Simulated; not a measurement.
The reference is Au in the fcc (Cu type) structure (space group Fm-3m, No. 225; a = 4.1579 Å; relaxed with 0.1 eV smearing). Axes: x, y, z lie along the cube axes.

The values are results of PBE (plane waves to 420 eV, PAW, no SOC), not measurements.

It is then changed as follows: compressive biaxial strain of 2.08 % in the plane normal to [111], as in epitaxy on a mismatched substrate; the out-of-plane cell vector and the atoms relax.

**Question.** What does the calculation give for the energy relative to the base, out-of-plane strain and in-plane stress after the change?

**Answer.** The energy goes up by 6.5 meV/atom; the out-of-plane strain is +3.06 %; the mean in-plane stress (compression positive) is +3.2 GPa.

Whether these cells are dynamically stable was not tested.

The program is an electronic-structure code.
